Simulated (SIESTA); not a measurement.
SIESTA is run on NaLaZrSnO₆ (F-43m, 10 atoms in the cell), and the run fails. The aim is a self-consistent single point with DFT, GGA PBEsol, numerical atomic orbitals TZP, PseudoDojo PBEsol standard norm-conserving potentials (rewritten from UPF to PSML).

Cell that was meant: a = 5.8220 Å, b = 5.8220 Å, c = 5.8220 Å, α = 60.00°, β = 60.00°, γ = 60.00°.

Part of the input:

```
NumberOfAtoms                10
NumberOfSpecies              5
%block ChemicalSpeciesLabel
  1 12 Na
  2 57 La
  3 40 Zr
  4 50 Sn
```

Output (repeated stretches shortened):

```
reinit: Reading from file input.fdf

reinit: System Name: NaLaZrSnO6
reinit: System Label: siesta

Vna: chval, zval:   10.00000   9.00000
You might have an extra low-lying basis orbital
Total charge in occupied basis states different from valence charge

Stopping Program from Node:    0
Stopping Program from Node:    0
```

From the input and the messages shown, name the fault and mend the input.

The fault is an atomic number that does not match the species' potential; here the program stops on it instead of giving results. To fix it, correct the number. The program stopped before any SCF iteration.

An input that runs soundly differs in these lines (not the only fix; some lines may just follow from the change or write a value another way):
```diff
-  1 12 Na
+  1 11 Na
```

With that input, the run converged in 19 iterations: free energy E − TS -8413.3428 eV; top of the valence band (on the code's own zero) -6.73 eV; gap on the k-point mesh 3.42 eV; pressure -5.68 GPa; largest force (vector length) 0.484 eV/Å (DFT, GGA PBEsol, numerical atomic orbitals TZP, PseudoDojo PBEsol standard norm-conserving potentials (rewritten from UPF to PSML)).

On the sound input: the starting cell comes from a database of computed structures (which also holds hypothetical and non-ambient phases and stackings), without a prior relaxation at this level. Values carry the incompleteness of an atom-centred basis. With a pressure of about -6 GPa the cell is away from its equilibrium volume at this level. The shifted mesh does not hold Γ, so a gap read on it misses any band edge there.
